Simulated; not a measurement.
Input and output of a self-consistent single point for BeBr2 (Ibam, 6 atoms in the cell) (unnamed code).

Level of theory: LDA (PW92), default PAW files made with PBE (plane waves; the unnamed code).

```yaml
crystal:
  lattice:
    - [-2.78450, 5.20250, 2.77150]
    - [2.78450, -5.20250, 2.77150]
    - [2.78450, 5.20250, -2.77150]
  atoms:
    - { symbol: Br, position: [0.11501, 0.21420, 0.32921] }
    - { symbol: Br, position: [0.88499, 0.78580, 0.67079] }
    - { symbol: Br, position: [0.38499, 0.71420, 0.09919] }
    - { symbol: Br, position: [0.61501, 0.28580, 0.90081] }
    - { symbol: Be, position: [0.25000, 0.25000, 0.00000] }
    - { symbol: Be, position: [0.75000, 0.75000, 0.00000] }
```

Reference input (self-consistent single point, DFT, LDA (PW92), plane waves, default PAW files made with PBE): basis.ecutwfc = 420 eV; kpoints.mp_grid.grid = 7 7 7; hamiltonian.xc = lda; hamiltonian.pseudopotentials = {kind: paw} (the program's default PAW files); scf.occupations.method = cold; scf.occupations.width = 0.272 eV. This run's input differs from it in these lines:

Unnamed-code input:
```diff
@@ -14,3 +14,3 @@
 basis:
-  ecutwfc: 420.0 eV
+  ecutwfc: 170.0 eV
 kpoints:
```

Log, with long lists cut:

```
SCF iter   1: F=—  HF=-10949.126109 eV  |F-HF|=—  |Δ(HF+E_count)|=         —  Δρ=1.16e-2  dr2=1.21e-1  ethr=1.77e-3  ⟨swp⟩=7.0  Hψ=8394  notcnv=0
all-band conjugate gradients solve this SCF's bands
preconditioner: auto → Resta (q_TF=auto, 2.085 Å⁻¹)
SCF iter   2: F=—  HF=-10949.102537 eV  |F-HF|=—  |Δ(HF+E_count)|=   2.36e-2  S|Δr|=    0.00e0  Δρ=5.59e-3  dr2=2.34e-2  ethr=3.78e-4  ⟨swp⟩=2.0  Hψ=2658  notcnv=0
   [... lines left out ...]
SCF iter   5: F=—  HF=-10949.098371 eV  |F-HF|=—  |Δ(HF+E_count)|=   1.28e-6  S|Δr|=    0.00e0  Δρ=4.68e-5  dr2=5.59e-6  ethr=4.69e-7  ⟨swp⟩=2.0  Hψ=1999  notcnv=0
SCF iter   6: F=—  HF=-10949.098371 eV  |F-HF|=—  |Δ(HF+E_count)|=   1.85e-8  S|Δr|=    0.00e0  Δρ=8.19e-6  dr2=1.34e-7  ethr=1.75e-8  ⟨swp⟩=2.2  Hψ=2097  notcnv=0
SCF iter   7: F=-10949.098371 eV  HF=-10949.098371 eV  |F-HF|=1.20e-9  |Δ(HF+E_count)|=   1.25e-7  S|Δr|=    0.00e0  Δρ=1.25e-6  dr2=6.18e-9  ethr=3.13e-10  ⟨swp⟩=10.2  Hψ=7215  notcnv=0
SCF 1 converged in 7 iterations: F = -10949.098371 eV  dr2 = 6.18e-9
Stability not checked (fill_not_monotonic)
Free energy (F): -10949.098371 eV
Internal energy: -10949.098371 eV  (E = F + TS)
E sigma→0 (E₀):  -10949.098371 eV
Fermi energy:    3.763167 eV
--- Forces (eV/Å), atoms counted from 1 ---
  atom   1  Br    -0.18885804    -0.18120245     0.00000000
  atom   2  Br     0.18885804     0.18120245     0.00000000
  atom   3  Br    -0.18885804     0.18120245     0.00000000
  atom   4  Br     0.18885804    -0.18120245     0.00000000
  atom   5  Be     0.00000000     0.00000000     0.00000000
  atom   6  Be    -0.00000000     0.00000000     0.00000000
--- Stress (GPa, compression-positive) ---
       -1.537492       0.000000       0.000000
        0.000000      -1.553198       0.000000
        0.000000       0.000000      -2.089179
  P = ⅓ Tr σ = -1.7266 GPa (-17.266 kbar)
  The stress holds the Pulay correction. Without it, at fixed plane waves, as pw.x and ABINIT print it: P = -25.7299 GPa
```

The run converged in 7 iterations. Against the reference run the free energy rises by 1.44 eV/atom, the pressure goes from -1.44 to -1.73 GPa, the largest force goes from 0.186 to 0.262 eV/Å and the gap on the mesh goes from 4.947 to 5.333 eV.

The starting cell comes from a database of published, mostly measured structures (it also holds non-ambient and calculated ones), without a prior relaxation at this level. The unnamed code's pressure includes its estimate of the finite-basis (Pulay) stress. Without the estimate this run gives -25.73 GPa. The cutoff lies below the one recommended for these files.
